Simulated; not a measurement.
Structures of equal composition on the (111) surface of silicon (Si plane on top): (√3x√3)R30° In adatom at H3; (√3x√3)R30° In adatom at T4. The slabs share one bottom face, and each structure is named by its start. These are constructed structures in small cells; real faces may alloy, dewet or reconstruct in larger ones, and not all known structures of the face are among them. Slabs of about 13 Å, Fermi-Dirac smearing of 0.025 eV. Bottom of the slabs: H caps. Relaxed from the named starts with such symmetry as they have, on meshes of like density; energies extrapolated to zero smearing; spin only where a row says so; no spin-orbit coupling, no U. Brackets mark spin-polarised runs, whose order is one that fits the cell. Where a second, spin-polarised start was run, the lower counts.

Calculation: r2SCAN, at the PBE geometry (plane waves to 500 eV, PAW).

Q: Rank these by energy per 1x1 cell (lowest first), as r2SCAN, at the PBE geometry gives it.

A: (√3x√3)R30° In adatom at T4 (0.000 eV), (√3x√3)R30° In adatom at H3 (0.051 eV)
